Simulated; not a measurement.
Consider CsSnI₃ in the cubic perovskite structure (space group Pm-3m, No. 221; a = 6.271 Å). Axes: x, y, z lie along the cube axes.

Method: plane-wave PAW DFT at the PBE level (unnamed code 420 eV), no spin-orbit coupling.

Before the change:

| Property | Result |
|---|---|
| Hole mass | 0.048 mₑ (at R) |

Perturbation: the cell is stretched by 2.74 % along y with no lateral relaxation; the atoms relax in the strained cell.

Question: Predict the new hole mass.

Answer: The hole mass changes from 0.048 mₑ (at R) to 0.062 mₑ along y, 0.058 mₑ across (at R).

Question: Predict the new stress.

Answer: The stress (xx, yy, zz, yz, xz, xy; compression positive) amounts to (-0.03, -0.76, -0.03, 0.00, 0.00, 0.00) GPa.

Spin-orbit coupling, missing from the scalar runs, can matter with I. The levels and masses belong to the bands next to the band gap. Effective masses come from finite differences of ±0.01 Å⁻¹. Stability against distortions was not tested. Many cubic perovskites are stable only at high temperature; tilts and polar distortions were not tested.
